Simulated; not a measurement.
```
CELL_PARAMETERS angstrom
     -4.83703     4.15892    -4.30302
      4.83703     4.15892     4.30302
      4.83360     4.15892    -4.29918
ATOMIC_POSITIONS crystal
  Ti 0.74805 0.99805 0.25000
  Ti 0.00031 0.50066 0.49763
  Ti 0.25039 0.00039 0.75000
  Ti 0.49829 0.49795 0.00237
  Ti 0.87425 0.50072 0.12583
  Ti 0.12655 0.00008 0.37417
  Ti 0.37571 0.49913 0.62412
  Ti 0.62325 0.99983 0.87588
  Si 0.08613 0.33613 0.25000
  Si 0.33694 0.83628 0.50164
  Si 0.58850 0.33850 0.75000
  Si 0.83792 0.83857 0.99836
  Si 0.41270 0.66270 0.25000
  Si 0.66091 0.16839 0.49979
  Si 0.91606 0.66606 0.75000
  Si 0.16818 0.16070 0.00021
  Si 0.78825 0.66181 0.37166
  Si 0.04264 0.16603 0.62126
  Si 0.28729 0.66390 0.87874
  Si 0.53347 0.15991 0.12834
  Si 0.46101 0.33726 0.37506
  Ge 0.70983 0.83610 0.62496
  Ge 0.96106 0.33479 0.87504
  Si 0.21232 0.83607 0.12494
```

The mixing enthalpy is taken against the end members in the TiSi2 (C54) type type (which need not be the stable form of TiSi2 and TiGe2), relaxed in the same cell and mesh.

Calculation: PBE (plane waves to 420 eV, PAW). Scalar-relativistic, without spin–orbit coupling; the runs are not spin-polarised. Its k-point mesh 5×5×5, Fermi–Dirac width 0.05 eV.

Task: Give the composition and order of this alloy cell, and its volume, bond lengths and mixing enthalpy.

Result: A 24-atom cell of Ti(Si,Ge)2 started in the TiSi2 (C54) type structure, site fractions Si 0.875, Ge 0.125, short-range order -0.14 in the first shell of the mixed sites (0 is random, a negative value favours unlike neighbours), space group C2 at the end.
| Quantity | Value |
|---|---|
| volume per atom | 14.42 Å³ |
| Si–Ti bonds | 2.696 Å on average, from 2.554 to 2.824 (70) |
| Ge–Ti bonds | 2.705 Å on average, from 2.569 to 2.795 (10) |
| mixing enthalpy per site of the mixed sublattice | 15 meV |
| departure of the mean lattice parameter from Vegard's line | under 0.15 %, inside the noise of the relaxations |
